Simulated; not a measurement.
**Several settings converged on a (001) slab of MoSe2 (cut from a parent of space group no. 194; 6 atoms in the cell)**

```xyz
6
Lattice="3.2736 0.0000 0.0000 -1.6368 2.8350 0.0000 0.0000 0.0000 23.7519" Properties=species:S:1:pos:R:3 pbc="T T T"
Mo     1.6368     0.9450     8.6596
Mo     0.0000     1.8900    15.0923
Se     1.6368     0.9450    16.7519
Se     0.0000     1.8900    10.3192
Se     0.0000     1.8900     7.0000
Se     1.6368     0.9450    13.4326
```

Base method: PBEsol, default PAW files made with PBE (plane waves).

Base settings: basis.ecutwfc = 420 eV; kpoints.mp_grid.grid = 8 8 1; hamiltonian.xc = pbesol; hamiltonian.pseudopotentials = {kind: paw} (the program's default PAW files); scf.occupations.method = fermi_dirac; scf.occupations.width = 0.05 eV.

The count of work is k-points × plane waves × bands × iterations; it is no time. 

**The vacuum**

The mesh stays at the base's, so the ladder's end is converged at best in this setting alone.

Only quantities that move along the ladder and can be compared are tabulated.

| vacuum between outermost atoms (Å) | free energy less the last step's (meV/atom) | largest difference of a force vector from the last step's (eV/Å) | count of work / last |
|---|---|---|---|
| 3.0 | 2.77 | 0.068 | 0.32 |
| 4.0 | -0.47 | 0.024 | 0.38 |
| 5.0 | 0.20 | 0.003 | 0.42 |
| 6.0 | 0.07 | 0.001 | 0.44 |
| 7.0 | 0.03 | 0.000 | 0.42 |
| 8.0 | 0.01 | 0.001 | 0.44 |
| 10.0 | 0.00 | 0.001 | 0.56 |
| 12.0 | 0.00 | 0.001 | 0.62 |
| 14.0 | 0.00 | 0.001 | 0.67 |
| 17.0 | 0.00 | 0.000 | 0.67 |
| 20.0 | 0.00 | 0.000 | 0.75 |
| 25.0 | 0.00 | 0.000 | 0.87 |
| 30.0 | 0.00 | 0.000 | 1.0 |

Smallest vacuum between outermost atoms (Å) that holds the free energy within 2 meV/atom of the last step, with all finer ones: 4.0, at 0.38 of the last step's count of work; the step before is off by 2.8 meV/atom.

Smallest vacuum between outermost atoms (Å) that holds the forces within 0.02 eV/Å of the last step, with all finer ones: 5.0, at 0.42 of the last step's count of work; the step before is off by 0.024 eV/Å.

**The k-point mesh**

Only quantities that move along the ladder and can be compared are tabulated.

```tsv
kpoints.mp_grid.grid	free energy less the last step's (meV/atom)	largest difference of a force vector from the last step's (eV/Å)	count of work / last
2 2 1	293.48	0.357	0.048
3 3 1	-16.12	0.257	0.065
4 4 1	-20.08	0.030	0.087
5 5 1	0.28	0.007	0.096
6 6 1	0.19	0.005	0.13
7 7 1	-0.01	0.001	0.15
8 8 1	0.11	0.000	0.22
10 10 1	-0.01	0.000	0.27
12 12 1	0.00	0.000	0.37
13 13 1	0.00	0.000	0.40
16 16 1	0.00	0.000	0.58
18 18 1	0.00	0.000	0.71
22 22 1	0.00	0.000	1.0
```

Coarsest kpoints.mp_grid.grid that holds the free energy within 0.5 meV/atom of the last step, with all finer ones: 5 5 1, at 0.096 of the last step's count of work; the step before is off by 20 meV/atom.

Coarsest kpoints.mp_grid.grid that holds the forces within 0.02 eV/Å of the last step, with all finer ones: 5 5 1, at 0.096 of the last step's count of work; the step before is off by 0.030 eV/Å.

**The plane-wave cutoff**

The mesh stays at the base's, so the ladder's end is converged at best in this setting alone.

Only quantities that move along the ladder and can be compared are tabulated.

| basis.ecutwfc | free energy less the last step's (meV/atom) | largest difference of a force vector from the last step's (eV/Å) | count of work / last |
|---|---|---|---|
| 210 eV | 2198.90 | 0.079 | 0.14 |
| 250 eV | 446.40 | 0.069 | 0.18 |
| 295 eV | 52.32 | 0.005 | 0.21 |
| 355 eV | 2.36 | 0.004 | 0.26 |
| 420 eV | 0.87 | 0.001 | 0.40 |
| 505 eV | 0.29 | 0.001 | 0.45 |
| 630 eV | 0.08 | 0.000 | 0.65 |
| 840 eV | 0.00 | 0.000 | 1.0 |

Coarsest basis.ecutwfc that holds the free energy within 2 meV/atom of the last step, with all finer ones: 420 eV, at 0.40 of the last step's count of work; the step before is off by 2.4 meV/atom.

Coarsest basis.ecutwfc that holds the forces within 0.02 eV/Å of the last step, with all finer ones: 295 eV, at 0.21 of the last step's count of work; the step before is off by 0.069 eV/Å.

On the base run: the starting cell has typed, rounded lattice constants, without a prior relaxation at this level. The slab is cut from that crystal, and its faces are unrelaxed. Its lattice was rescaled by up to half a per cent. Spin polarisation is off.

Keys are those of the program.
